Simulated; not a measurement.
**One structure in several materials: [001] wire, 3 by 3 atomic columns, bare {100} faces**

Method: PBE (plane waves to 420 eV, PAW).

Model cells with vacuum, each cut from its own PBE crystal and relaxed in the symmetry of the start. Spin was allowed only where a name says so.

Scalar-relativistic, no spin-orbit coupling.

```csv
material,gap (eV)
CaO (rock salt),2.58
NaCl (rock salt),?
LiCl (rock salt),5.83
MgO (rock salt),3.41
LiH (rock salt),?
SrO (rock salt),2.02
LiF (rock salt),6.80
NaF (rock salt),5.54
```

### Question
Fill in the missing entries.

### Answer

- NaCl (rock salt), gap (eV): 5.06
- LiH (rock salt), gap (eV): 2.87
